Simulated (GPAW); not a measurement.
Band structure of BaS2 (P1, 6 atoms in the cell).

```
CELL_PARAMETERS angstrom
      4.68567    -2.40368     0.00000
      4.68567     2.40368     0.00000
     -4.26921     0.00000     8.04130
ATOMIC_POSITIONS crystal
  Ba 0.14754 0.83739 0.24904
  Ba 0.85011 0.15022 0.75157
  S  0.49162 0.18305 0.97871
  S  0.50197 0.81757 0.01184
  S  0.81725 0.52371 0.52060
  S  0.19151 0.48806 0.48824
```

Method: PBEsol, GPAW PAW datasets PBEsol (made by gpaw-setup) (plane waves; GPAW).

Settings: mode = pw; ecut = 600 eV; xc = PBEsol; kpts = 4 4 2; mesh shift (steps) = 0 0 0; occupations.name = fermi-dirac; occupations.width = 0.01 eV; nbands = -8; convergence.forces = 0.001 eV/Å; convergence.bands = -6; symmetry.symmorphic = false; symmetry.tolerance = 0.0005; maxiter = 150; bandpath_npoints = 40.

The starting cell comes from a database of computed structures (which also holds hypothetical and non-ambient phases and stackings), without a prior relaxation at this level. Its atoms were displaced at random from the sites of space group no. 15.

**Question.** Predict the gap along the standard path and the places of the band edges.

**Answer.** The gap along the path is 1.66 eV, direct at N to within 0.01 eV. Another conduction valley lies within 0.1 eV, so the order of the valleys is not sure.

Levels in eV from the top of the valence band on the SCF mesh, bands 19 to 26:
```
point     19     20     21     22    23    24    25    26
-----  -----  -----  -----  -----  ----  ----  ----  ----
Γ      -1.07  -0.88  -0.48  -0.15  2.44  2.92  3.30  3.67
Y      -1.31  -0.83  -0.79  -0.51  1.71  2.01  3.36  4.13
F      -1.30  -0.83  -0.79  -0.51  1.72  2.02  3.36  4.13
L      -1.00  -0.88  -0.57  -0.47  1.76  2.03  3.58  3.79
Z      -0.79  -0.69  -0.60  -0.49  2.46  2.55  3.47  3.60
N      -1.28  -0.73  -0.16   0.00  1.66  3.59  3.68  4.32
M      -1.29  -0.63  -0.18  -0.04  1.71  3.21  3.60  4.37
```
